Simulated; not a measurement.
RbCl (Fm-3m), the program with PBEsol, rigid bands: N_c = 6.90e18 cm⁻³ at 300 K and an electron conductivity mass of 0.427 mₑ.

**Question.** For 1e16 electrons per cm³ at 300 K, place the Fermi level, estimate the Seebeck coefficient of a parabolic band with constant τ, and give mobility and conductivity for τ = 10 fs.

**Answer.** The level lies k_BT ln(N_c/n) = 0.169 eV below the conduction-band minimum. S ≈ −(k_B/e)[ln(N_c/n) + 5/2] = -779 μV/K, against -778 μV/K from the full bands (mean over directions). μ = eτ/m = 41.2 cm²/(V·s) and σ = neμ = 0.0660 S/cm. τ is assumed, not computed.

Band transport and this doping are assumed; polarons and phonon drag are left out. Spin-orbit coupling is left out.
